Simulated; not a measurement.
Consider a periodic stack without vacuum, fluorite-type NiSi2 (0 0 1) on Si0.75Ge0.25, ordered (0 0 1), C on 1 of 2 substrate sites at each interface (film strained to the substrate, faces as cut): substrate slab Ge4Si16C2, film Ni8Si16, surface cells [[0, -1], [1, 0]] and [[0, -1], [2, 1]], film strained by +1.6 and +1.6 %, faces GeSi/GeSi and Si/Ni as cut (like faces can put a slab off its formula). Its start:

```yaml
crystal:
  lattice:
    - [5.53257, 0.00000, 0.00991]
    - [0.00000, 5.53278, -0.00758]
    - [1.90369, -2.34172, 24.69333]
  atoms:
    - { symbol: Ge, position: [0.92636, 0.08013, 0.11292] }
    - { symbol: Si, position: [0.42893, 0.58379, 0.11276] }
    - { symbol: C, position: [0.45941, 0.04343, 0.01366] }
    - { symbol: Si, position: [0.95994, 0.54526, 0.02230] }
    - { symbol: Si, position: [0.24203, 0.27409, 0.05879] }
    - { symbol: Si, position: [0.64676, 0.84844, 0.05758] }
    - { symbol: Ge, position: [0.85252, 0.17989, 0.33915] }
    - { symbol: Si, position: [0.35473, 0.67561, 0.33724] }
    - { symbol: Si, position: [0.66521, 0.37137, 0.16918] }
    - { symbol: Si, position: [0.15780, 0.84464, 0.16934] }
    - { symbol: Ge, position: [0.39375, 0.12928, 0.22448] }
    - { symbol: Si, position: [0.89314, 0.63077, 0.22658] }
    - { symbol: Si, position: [0.12368, 0.40734, 0.28191] }
    - { symbol: Si, position: [0.62375, 0.90000, 0.28203] }
    - { symbol: C, position: [0.75711, 0.29687, 0.54437] }
    - { symbol: Si, position: [0.29630, 0.71558, 0.55125] }
    - { symbol: Si, position: [0.57716, 0.46355, 0.39528] }
    - { symbol: Si, position: [0.08838, 0.94186, 0.39366] }
    - { symbol: Ge, position: [0.31069, 0.21588, 0.45266] }
    - { symbol: Si, position: [0.81194, 0.73742, 0.45018] }
    - { symbol: Si, position: [0.00060, 0.47800, 0.50267] }
    - { symbol: Si, position: [0.57924, 0.02564, 0.50957] }
    - { symbol: Ni, position: [0.79611, 0.19282, 0.77035] }
    - { symbol: Ni, position: [0.26524, 0.71681, 0.77215] }
    - { symbol: Ni, position: [0.35302, 0.17867, 0.66548] }
    - { symbol: Ni, position: [0.81521, 0.63043, 0.66571] }
    - { symbol: Ni, position: [0.72826, 0.26918, 0.97926] }
    - { symbol: Ni, position: [0.23239, 0.77597, 0.97883] }
    - { symbol: Ni, position: [0.24512, 0.25377, 0.87321] }
    - { symbol: Ni, position: [0.71805, 0.75827, 0.87595] }
    - { symbol: Si, position: [0.05473, 0.42823, 0.71692] }
    - { symbol: Si, position: [0.54926, 0.93011, 0.71949] }
    - { symbol: Si, position: [0.54548, 0.44151, 0.72224] }
    - { symbol: Si, position: [0.05522, 0.93032, 0.71651] }
    - { symbol: Si, position: [0.52470, 0.44874, 0.60160] }
    - { symbol: Si, position: [0.04832, 0.92957, 0.61945] }
    - { symbol: Si, position: [0.96880, 0.32794, 0.60056] }
    - { symbol: Si, position: [0.60970, 0.89773, 0.61755] }
    - { symbol: Si, position: [0.97346, 0.52478, 0.92638] }
    - { symbol: Si, position: [0.47207, 0.03058, 0.93284] }
    - { symbol: Si, position: [0.48746, 0.49707, 0.92862] }
    - { symbol: Si, position: [0.99348, 0.00219, 0.92848] }
    - { symbol: Si, position: [0.51519, 0.47451, 0.82277] }
    - { symbol: Si, position: [0.00790, 0.97563, 0.82720] }
    - { symbol: Si, position: [0.00685, 0.47913, 0.82182] }
    - { symbol: Si, position: [0.51369, 0.98075, 0.82157] }
```

The start was prepared with a machine-learned potential, and the result is one local minimum, with the in-plane cell held and forces under 0.04 eV/Å; the film can end far from its bulk form.

These are PBE (plane waves to 420 eV, PAW) values and carry that method's errors. No spin–orbit coupling; the runs are not spin-polarised; PBE gaps are too small against experiment. Its k-point mesh 5×5×1, Fermi–Dirac width 0.05 eV.

Predict the relaxed interface.


| Property | Value |
|---|---|
| interface area | 30.6 Å² |
| period | 24.83 Å |
| gaps between the outermost planes at the two interfaces | 1.27 and 0.93 Å |
| Si–Si contacts across the interfaces within 1.22 times the sum of covalent radii | 5, mean 2.49 Å |
| C–Si contacts across the interfaces within 1.22 times the sum of covalent radii | 3, mean 2.02 Å |
| C–Ni contacts across the interfaces within 1.22 times the sum of covalent radii | 2, mean 2.11 Å |
| Ni–Si contacts across the interfaces within 1.22 times the sum of covalent radii | 2, mean 2.32 Å |
